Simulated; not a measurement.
Start of a relaxation of (MgTe)5/(CdTe)7 zinc blende (110) superlattice on MgTe (MgTe held in this type, which need not be the stable form):

```
CELL_PARAMETERS angstrom
      4.60327     0.00000     0.00000
      0.00000     6.51000     0.00000
      0.00000     0.00000    28.08239
ATOMIC_POSITIONS crystal
  Mg 0.00000 0.00000 0.00000
  Te 0.50000 0.25000 0.00000
  Mg 0.50000 0.50000 0.08196
  Te 0.00000 0.75000 0.08196
  Mg 0.00000 0.00000 0.16392
  Te 0.50000 0.25000 0.16392
  Mg 0.50000 0.50000 0.24588
  Te 0.00000 0.75000 0.24588
  Mg 0.00000 0.00000 0.32784
  Te 0.50000 0.25000 0.32784
  Cd 0.50000 0.50000 0.41098
  Te 0.00000 0.75000 0.41098
  Cd 0.00000 0.00000 0.49529
  Te 0.50000 0.25000 0.49529
  Cd 0.50000 0.50000 0.57961
  Te 0.00000 0.75000 0.57961
  Cd 0.00000 0.00000 0.66392
  Te 0.50000 0.25000 0.66392
  Cd 0.50000 0.50000 0.74823
  Te 0.00000 0.75000 0.74823
  Cd 0.00000 0.00000 0.83255
  Te 0.50000 0.25000 0.83255
  Cd 0.50000 0.50000 0.91686
  Te 0.00000 0.75000 0.91686
```

These are PBE (plane waves to 420 eV, PAW) values and carry that method's errors. Scalar-relativistic, without spin–orbit coupling. Its k-point mesh 5×4×1, Fermi–Dirac width 0.01 eV.

Held fixed: cell quantities a, b, angles; free forces relaxed under 0.02 eV/Å.

### Question
What does it relax into, and how much energy is released?

### Answer
The energy falls by 0.030 eV, and the end has space group Pmm2, which the start had and the run cannot lower.

```
CELL_PARAMETERS angstrom
      4.60327     0.00000     0.00000
      0.00000     6.51000     0.00000
      0.00000     0.00000    28.12036
ATOMIC_POSITIONS crystal
  Mg 0.00000 0.99840 0.00037
  Te 0.50000 0.24581 0.00092
  Mg 0.50000 0.49831 0.08226
  Te 0.00000 0.74753 0.08208
  Mg 0.00000 0.99751 0.16392
  Te 0.50000 0.24732 0.16392
  Mg 0.50000 0.49831 0.24558
  Te 0.00000 0.74753 0.24576
  Mg 0.00000 0.99840 0.32747
  Te 0.50000 0.24581 0.32692
  Cd 0.50000 0.49769 0.41040
  Te 0.00000 0.75563 0.41024
  Cd 0.00000 0.99828 0.49497
  Te 0.50000 0.25492 0.49503
  Cd 0.50000 0.49881 0.57945
  Te 0.00000 0.75514 0.57947
  Cd 0.00000 0.99890 0.66392
  Te 0.50000 0.25524 0.66392
  Cd 0.50000 0.49881 0.74839
  Te 0.00000 0.75514 0.74837
  Cd 0.00000 0.99828 0.83287
  Te 0.50000 0.25492 0.83281
  Cd 0.50000 0.49769 0.91744
  Te 0.00000 0.75563 0.91760
```
